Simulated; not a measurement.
# Worked sum: energy of one form of BaTiNOF over another

We look at the energy of one form of BaTiNOF over another. The value is E(A) − E(B), in meV per atom.

A: BaTiNOF (Pm), 15 atoms in the cell; this is a structure built by hand that this text hasn't matched to a measured one; spin state with r2SCAN: run without spin.
```
CELL_PARAMETERS angstrom
      4.18171    -0.00002    -0.01175
     -0.00002     4.03986    -0.00003
     -0.03525    -0.00009    12.36869
ATOMIC_POSITIONS crystal
  Ba 0.48050 0.49715 0.17122
  Ti 0.94625 0.99718 0.00611
  N  0.99515 0.99712 0.16720
  N  0.52889 0.99716 0.99929
  F  0.00949 0.49716 0.99223
  Ba 0.50211 0.49705 0.48836
  Ti 0.97911 0.99724 0.31273
  F  0.02416 0.99701 0.50824
  O  0.52381 0.99698 0.33834
  O  0.01032 0.49694 0.33813
  Ba 0.48243 0.49718 0.83674
  Ti 0.95657 0.99715 0.67943
  O  0.00894 0.99712 0.83067
  N  0.54280 0.99714 0.66468
  F  0.02522 0.49714 0.66373
```

B: BaTiNOF (Pmmm), 5 atoms in the cell; this is a structure built by hand that this text hasn't matched to a measured one; spin state with r2SCAN: run without spin.
```
BaTiFNO
1.0
    3.98418     0.00000     0.00000
    0.00000     4.15639     0.00000
    0.00000     0.00000     4.05413
Ba Ti N F O
1 1 1 1 1
Cartesian
  1.99209   2.07820   2.02707
  0.00000   0.00000   0.00000
  1.99209   0.00000   0.00000
  0.00000   2.07820   0.00000
  0.00000   0.00000   2.02707
```

Setting: static, neutral cells (PAW) whose structures rest at the r2SCAN level. The program runs with its default PAW set. Other levels take these structures. The lattices are those relaxed with r2SCAN, so at other levels the solids can be strained, which adds to the spread. A dispersion term (D3(BJ), or D4 for r2SCAN) was computed beside these levels and is taken off wherever the name lacks it. The PAW files were made for PBE and serve at the other functionals too. Space groups of crystals are read within 0.01 Å. The runs are scalar-relativistic, without spin-orbit coupling. No phonons were computed, so the higher form may be unstable once its symmetry is let go.

Total energies of the cells in eV, at zero smearing width. They compare only within one column; the weights balance every element.

```csv
cell,atoms,weight,r2SCAN,r2SCAN+D4
A: BaTiNOF (Pm),15,+1,-30721.32401,-30722.42466
B: BaTiNOF (Pmmm),5,−3,-10239.84787,-10240.22482
```

r2SCAN: (-30721.32401) − 3 × (-10239.84787) = -1.780 eV; dividing by 15 atoms gives -119 meV/atom.

r2SCAN+D4: (-30722.42466) − 3 × (-10240.22482) = -1.750 eV; dividing by 15 atoms gives -117 meV/atom.

What follows from the r2SCAN value: Against the thermal energy at 300 K, k_BT = 25.9 meV, the difference of 118.7 meV per atom is 4.6 k_BT. To turn the order at 1000 K, where k_BT = 86.2 meV, the higher one would need 1.4 k_B per atom more entropy.
